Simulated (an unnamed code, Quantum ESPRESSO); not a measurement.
An unnamed-code input for a self-consistent single point of HgTe (P1, 4 atoms in the cell) (DFT, PBEsol, plane waves, PAW files made with PBE):

Unnamed-code input:
```yaml
# HgTe
crystal:
  lattice:
    - [3.05536300, -3.53973600, 0.00000000]
    - [3.05536300, 3.53973600, 0.00000000]
    - [0.00000000, 0.00000000, 5.91992100]
  atoms:
    - { symbol: Hg, position: [0.34605200, 0.65961200, 0.74224900] }
    - { symbol: Hg, position: [0.66182500, 0.35064300, 0.24805900] }
    - { symbol: Te, position: [0.77228000, 0.20611800, 0.75221100] }
    - { symbol: Te, position: [0.21984300, 0.78362800, 0.25748200] }
basis:
  ecutwfc: 420.0
kpoints:
  mp_grid:
    grid: [5, 5, 4]
hamiltonian:
  xc: pbesol
  pseudopotentials:
    paw: { folder: ./paw }
    kind: paw
scf:
  occupations:
    method: fermi_dirac
    width: 0.1
output:
  forces: true
  eigenvalues: true
  stress: true
```

Task: Write the same calculation as an input for Quantum ESPRESSO.

Result: This is the input that was run; spellings and numerical settings could be chosen otherwise.

```fortran
&CONTROL
 calculation = 'scf'
 prefix = 'pwscf'
 outdir = './tmp/'
 pseudo_dir = './'
 tprnfor = .true.
 tstress = .true.
/
&SYSTEM
 ibrav = 0
 nat = 4
 ntyp = 2
 ecutwfc = 40
 ecutrho = 200
 occupations = 'smearing'
 smearing = 'fd'
 degauss = 0.0073499
/
&ELECTRONS
 conv_thr = 1.0d-10
 mixing_beta = 0.3
/
ATOMIC_SPECIES
Hg   200.5920  hg_pbesol_v1.uspp.F.UPF
Te   127.6000  te_pbesol_v1.uspp.F.UPF
ATOMIC_POSITIONS {angstrom}
Hg    3.0726685760    1.1099196202    4.3940554423
Hg    3.0934572659   -1.1015021279    1.4684896833
Te    2.9893610485   -2.0040640132    4.4530296953
Te    3.0659681650    1.9956500608    1.5242730989
K_POINTS {automatic}
5 5 4  0 0 0
CELL_PARAMETERS {angstrom}
   3.0553630000    -3.5397360000     0.0000000000
   3.0553630000     3.5397360000     0.0000000000
   0.0000000000     0.0000000000     5.9199210000
```

Basis, cutoffs, solver keys and any potentials are the target program's own. This input uses DFT, PBEsol, plane waves, GBRV 1.5 ultrasoft (PBESOL) pseudopotentials.

The starting cell comes from a database of computed structures (which also holds hypothetical and non-ambient phases and stackings), without a prior relaxation at this level. Its lattice was rescaled by a random factor within 2.5 % of one. For this run, on top of that: atoms moved at random.
